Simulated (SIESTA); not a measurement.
**Short convergence ladders for ZrO2 (Fm-3m, 3 atoms in the cell)**

```
ZrO2
1.0
    0.00000     2.55773     2.55773
    2.55773     0.00000     2.55773
    2.55773     2.55773     0.00000
Zr O
1 2
Cartesian
  0.00000   0.00000   0.00000
  1.27886   1.27886   1.27886
  3.83659   3.83659   3.83659
```

Base method: GGA PBE, numerical atomic orbitals DZP, PseudoDojo PBE standard norm-conserving potentials (rewritten from UPF to PSML) (SIESTA 5.4.2).

Base settings: XC.functional = GGA; XC.authors = PBE; potentials = PseudoDojo PBE standard; PAO.BasisSize = DZP; PAO.EnergyShift = 0.01 Ry; MeshCutoff = 300 Ry; kgrid.MonkhorstPack = 4 4 4; OccupationFunction = FD; ElectronicTemperature = 116.05 K; MaxSCFIterations = 150.

**The force threshold of a relaxation**

On the same fluorite cell of ZrO2 with the Zr atom moved by 0.15 angstrom along z, which lowers the starting symmetry to I4mm. The lattice is held fixed.

In this ladder: MD.TypeOfRun = CG; MD.Steps = 40.

The mesh stays at the base's, so the ladder's end is converged at best in this setting alone.

Only quantities that move along the ladder and can be compared are tabulated.

```csv
MD.MaxForceTol,free energy less the last step's (meV/atom),largest force left (eV/Å),relaxation steps
0.2 eV/Ang,0.46,0.1280,2
0.1 eV/Ang,0.08,0.0146,4
0.05 eV/Ang,0.08,0.0146,4
0.03 eV/Ang,0.08,0.0146,4
0.02 eV/Ang,0.08,0.0146,4
0.01 eV/Ang,0.01,0.0151,9
0.005 eV/Ang,0.00,0.0080,10
0.002 eV/Ang,0.00,0.0018,17
```

From 0.1 eV/Ang on, the fluorite arrangement is nearly restored, but the whole crystal has shifted along z against the real-space mesh. The forces left there don't sum to zero: -0.0146 eV/Å on Zr along z, against 0.0009 and 0.0016 on the O atoms. This is the egg-box effect of the mesh, so the last 0.08 meV/atom can't be read as a gain from a tighter threshold.

The largest force left is the length of the force vector, while SIESTA tests each Cartesian component, so it can exceed the threshold.

**The size of the supercell around a displaced atom**

On ZrO2 (Fm-3m, 6 atoms in the cell), and larger cells.

Steps: 2 x 1 x 1 supercell, one O atom moved by 0.02 angstrom along z; 2 x 2 x 1 supercell, one O atom moved by 0.02 angstrom along z; and so on, with the mesh thinned in proportion.

Only quantities that move along the ladder and can be compared are tabulated.

```csv
atoms,largest change of a force by the displacement (eV/Å)
6,0.2552
12,0.2616
24,0.2618
```

Smallest size that holds the largest change of a force by the displacement within 0.001 eV/Å of the last step, with all finer ones: 12; the step before is off by 0.0066 eV/Å.

On the base run: the starting cell has typed, rounded lattice constants, without a prior relaxation at this level. Its lattice was rescaled by up to half a per cent. Values carry the incompleteness of an atom-centred basis.

Left out of this page: 1 run of the series failed or unconverged.
